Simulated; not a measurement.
The starting structures come from a database of crystals and need not be the phases stable at ambient conditions.

By PBEsol, the system below comes out a metal.

Data:

```yaml
crystal:
  lattice:
    - [4.06669, 0.00000, 0.00000]
    - [-2.03335, 3.52186, 0.00000]
    - [2.03335, 1.17395, 3.32044]
  atoms:
    - { symbol: Fe, position: [0.00000, 0.50000, 0.50000] }
    - { symbol: Fe, position: [0.50000, 0.75000, 0.75000] }
    - { symbol: Fe, position: [0.50000, 0.25000, 0.25000] }
    - { symbol: Ge, position: [0.00000, 0.00000, 0.00000] }
```

Space group of this cell: Fm-3m. The cell is taken as given; by PBEsol its mean pressure is -11.1 GPa.

Signs of the converged moments (0: under 0.4 μB), in the order of the atoms: + + + 0.

Computed with PBEsol (plane waves, PAW).

The current runs along the normal of the first two printed vectors; no spin-orbit coupling. Scaled by the factor s: both lengths across the current (ions clamped). Meshes 20×20×20 and 30×30 across the current in all rows.

```csv
s,mean pressure (GPa),ballistic conductance per area (both spins) (× 10¹⁵ S/m²)
0.98,-4.6,0.73
1.00,-11.1,0.92
1.02,-15.8,?
```

Question: Take the slope of the ballistic conductance per area (both spins) against ln s from the two given rows, extrapolate to s = 1.02, and say what the run there gives.

Answer: Slope = (0.73 − 0.92) / ln 0.98 = 9.40 × 10¹⁵ S/m². The line gives 0.92 + (9.40) × ln 1.02 = 1.11 × 10¹⁵ S/m². The run gives 0.95 × 10¹⁵ S/m², 0.16 × 10¹⁵ S/m² under the line, 84 % of the predicted step.
